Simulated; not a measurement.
A self-consistent single point of a (100) slab of CaO (cut from a parent of space group no. 225; 8 atoms in the cell) with the unnamed code.

Method of the run: PBE (plane waves, PAW; the unnamed code).

```
CELL_PARAMETERS angstrom
      3.41139     0.00000     0.00000
     -3.41139     3.41139     0.00000
      0.00000     0.00000    21.23662
ATOMIC_POSITIONS crystal
  Ca 0.00000 0.00000 0.44321
  Ca 0.00000 0.50000 0.32962
  Ca 0.00000 0.00000 0.67038
  Ca 0.00000 0.50000 0.55679
  O  0.00000 0.00000 0.32962
  O  0.00000 0.50000 0.44321
  O  0.00000 0.00000 0.55679
  O  0.00000 0.50000 0.67038
```

Reference input (self-consistent single point, DFT, PBE, plane waves, default PAW files): basis.ecutwfc = 420 eV; kpoints.mp_grid.grid = 9 9 1; hamiltonian.xc = pbe; hamiltonian.pseudopotentials = {kind: paw} (the program's default PAW files); scf.occupations.method = fermi_dirac; scf.occupations.width = 0.02 eV. This run's input differs from it in these lines:

Unnamed-code input:
```diff
@@ -16,3 +16,3 @@
 basis:
-  ecutwfc: 420.0 eV
+  ecutwfc: 630.0 eV
 kpoints:
```

The program printed (abridged):

```
SCF iter   1: F=—  HF=-9549.969517 eV  |F-HF|=—  |Δ(HF+E_count)|=         —  Δρ=1.22e-3  dr2=3.84e-3  ethr=1.77e-3  ⟨swp⟩=12.9  Hψ=3388  notcnv=0
all-band conjugate gradients solve this SCF's bands
preconditioner: auto → Resta (q_TF=auto, 2.178 Å⁻¹)
SCF iter   2: F=—  HF=-9549.971299 eV  |F-HF|=—  |Δ(HF+E_count)|=   1.78e-3  Δρ=1.04e-3  dr2=2.32e-3  ethr=6.00e-6  ⟨swp⟩=3.3  Hψ=1449  notcnv=0  defer=43
   [... lines left out ...]
SCF iter   4: F=—  HF=-9549.971164 eV  |F-HF|=—  |Δ(HF+E_count)|=   1.66e-4  Δρ=1.22e-4  dr2=2.79e-5  ethr=2.10e-7  ⟨swp⟩=2.0  Hψ=856  notcnv=0  defer=43
SCF iter   5: F=—  HF=-9549.971048 eV  |F-HF|=—  |Δ(HF+E_count)|=   1.16e-4  Δρ=2.43e-5  dr2=1.43e-6  ethr=4.36e-8  ⟨swp⟩=2.5  Hψ=870  notcnv=0  defer=43
SCF iter   6: F=—  HF=-9549.971050 eV  |F-HF|=—  |Δ(HF+E_count)|=   1.44e-6  Δρ=1.33e-5  dr2=4.36e-7  ethr=2.23e-9  ⟨swp⟩=2.3  Hψ=931  notcnv=0  defer=43
SCF iter   7: F=-9549.971050 eV  HF=-9549.971050 eV  |F-HF|=2.47e-8  |Δ(HF+E_count)|=   3.36e-8  Δρ=4.40e-6  dr2=5.21e-8  ethr=1.56e-10  ⟨swp⟩=11.7  Hψ=3104  notcnv=0
SCF 1 converged in 7 iterations: F = -9549.971050 eV  dr2 = 5.21e-8
Free energy (F): -9549.971050 eV
Internal energy: -9549.971050 eV  (E = F + TS)
E sigma→0 (E₀):  -9549.971050 eV
Fermi energy:    2.738652 eV
--- Forces (eV/Å), atoms counted from 1 ---
  atom   1  Ca     0.00000000     0.00000000    -0.11442668
  atom   2  Ca     0.00000000     0.00000000     0.03017389
  atom   3  Ca     0.00000000     0.00000000    -0.03017389
  atom   4  Ca     0.00000000     0.00000000     0.11442668
  atom   5  O      0.00000000     0.00000000     0.19467644
  atom   6  O      0.00000000     0.00000000    -0.15934069
  atom   7  O      0.00000000     0.00000000     0.15934069
  atom   8  O      0.00000000     0.00000000    -0.19467644
--- Stress (GPa, compression-positive) ---
       -1.875784       0.000000       0.000000
        0.000000      -1.875784       0.000000
        0.000000       0.000000      -0.627361
  P = ⅓ Tr σ = -1.4596 GPa (-14.596 kbar)
  The stress holds the Pulay correction. Without it, at fixed plane waves, as pw.x and ABINIT print it: P = -1.4625 GPa
```

The run converged in 7 iterations. Against the reference run the free energy falls by 2.9 meV/atom, the largest force stays at 0.195 eV/Å and the gap on the mesh stays at 2.918 eV.

The starting cell has typed, rounded lattice constants, without a prior relaxation at this level. The slab is cut from that crystal, and its faces are unrelaxed. Its lattice was rescaled by up to half a per cent. Spin polarisation is off, though cut faces can carry moments; a gap of a slab can lie between surface states.
